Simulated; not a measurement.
Take Li in the bcc (W type) structure (space group Im-3m, No. 229; relaxed with 0.1 eV smearing) as the base.

```
CELL_PARAMETERS angstrom
     -1.71759     1.71759     1.71759
      1.71759    -1.71759     1.71759
      1.71759     1.71759    -1.71759
ATOMIC_POSITIONS crystal
  Li 0.00000 0.00000 0.00000
```

Cartesian axes are those of the cell as printed.

Level of theory: PBE (PAW; 420 eV plane waves; without spin-orbit coupling).

Strains are applied to the cell and any free atomic positions relax.

One change was made to it. Results:

```json
[
 {"quantity": "pressure (mean of the normal stresses, compression positive)", "base": "0.0 GPa", "after": "-0.1 GPa"},
 {"quantity": "shortest interatomic distance", "base": "2.975 Å", "after": "2.985 Å"}
]
```

**Question.** Which of these changes matches the shifts?
A) uniaxial strain ε_zz = +3.00 %
B) uniaxial strain ε_zz = +1.00 %
C) uniaxial strain ε_zz = −1.00 %
D) uniaxial strain ε_zz = +2.50 %

**Answer.** B, uniaxial strain ε_zz = +1.00 %. For comparison, the shortest interatomic distance in the other runs: uniaxial strain ε_zz = −1.00 % gives 2.965 Å; uniaxial strain ε_zz = +2.50 % gives 3.000 Å; uniaxial strain ε_zz = +3.00 % gives 3.005 Å.

Stability against distortions was not tested.
